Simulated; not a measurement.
Structures of equal composition on the (100) surface of rock-salt TiN: V on all Ti sites of the second plane; V on all Ti sites of the top plane. The slabs share one bottom face, and each structure is named by its start. These are constructed structures in small cells; real faces may alloy, dewet or reconstruct in larger ones, and not all known structures of the face are among them. Slabs of about 13 Å, Fermi-Dirac smearing of 0.1 eV. Bottom of the slabs: a bare face, its two planes held. Relaxed from the named starts with such symmetry as they have, on meshes of like density; energies extrapolated to zero smearing; spin only where a row says so; no spin-orbit coupling, no U. Brackets mark spin-polarised runs and the state in which they ended.

Calculation: PBE (plane waves to 420 eV, PAW).

Problem. Order them by energy per 1x1 cell (lowest first) at the level PBE.

Solution. V on all Ti sites of the second plane (0.000 eV [spin start, ended non-magnetic]), V on all Ti sites of the top plane (0.224 eV [spin start, ended non-magnetic])
